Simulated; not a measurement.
The slab is cubic HfO2(111), 2x2 cell, 3 O-Hf-O trilayers, lowest trilayer fixed; cell 7.2 x 7.2 Å at 60°; two cation sites carry OH and two anion sites H; 12 atoms held. Level of theory: PBE-D3(BJ) (plane waves to 420 eV, PAW). Sampling: 2x2x1 k points. The slab states are spin-polarised. No spin-orbit coupling. No Hubbard U. Results hold for this slab, coverage and mesh. No zero-point or entropy terms are included. Each state was relaxed from one prepared geometry.

End state of this step: H2O attacks the fragment of MoCl5 (once exchanged) and HCl forms. Atoms near the product:

```
atom    x (Å)  y (Å)   z (Å)
------  -----  -----  ------
Mo(a0)  5.240  3.753  11.915
Cl(a2)  4.352  5.888  11.286
Cl(a3)  5.925  1.912  13.076
Cl(a4)  7.247  4.801  12.383
Cl(a5)  2.222  1.336  14.568
O(b0)   3.628  3.631  12.942
H(b1)   2.864  2.268  13.904
H(b2)   3.034  4.402  12.843
```

Q: What energy does it take to move HCl into the gas, one a cell, with the surface relaxed behind it, and what are its closest contacts before it leaves?

A: 0.30 eV. Its closest contacts to the rest of the cell: H(b1)...O(b0) 1.83 Å, H(b1)...H(b2) 2.39 Å, Cl(a5)...O(b0) 3.14 Å.

Here MoCl5 is the monomer. The cubic phase is not the stable one at low temperature (that is monoclinic); the slab is cut from it, its cell and bottom layer are held, and the free layers may rumple.
